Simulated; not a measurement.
CdS under load (space group P6_3mc), the program with PBEsol with spin-orbit coupling, rigid bands. Condition of this run: uniaxial stress zz = 1 GPa (compression positive) (the target of the relaxation). Band gap 1.11 eV, N_c = 1.13e18 cm⁻³ and N_v = 4.72e19 cm⁻³ at 300 K, conductivity masses along x (a = (4.15, 0.00, 0.00) Å; b = (-2.07, 3.59, 0.00) Å; c = (0.00, 0.00, 6.60) Å) of 0.136 mₑ (electrons) and 1.36 mₑ (holes). Take k_BT = 0.02585 eV.

Question: Find the intrinsic carrier density and the intrinsic Fermi level.

Answer: n_i = √(N_c N_v) exp(−E_g/2k_BT) = 7.30e18 × exp(−21.47) = 3.5e9 cm⁻³. The level lies (k_BT/2) ln(N_v/N_c) = 48 meV from mid-gap (positive towards the conduction band). Each 0.1 eV added to the gap lowers n_i by a factor of 6.9.

Question: What thermal injection velocity √(2k_BT/πm) limits a ballistic channel along the direction named?

Answer: 1.46e7 cm/s for electrons and 4.61e6 cm/s for holes, a ratio of √(m_h/m_e) = 3.16, for dilute carriers.

Rigid bands with the computed gap, which PBEsol puts far below the measured one of CdS, so the real intrinsic density is many orders of magnitude lower; masses take one relaxation time for all states.
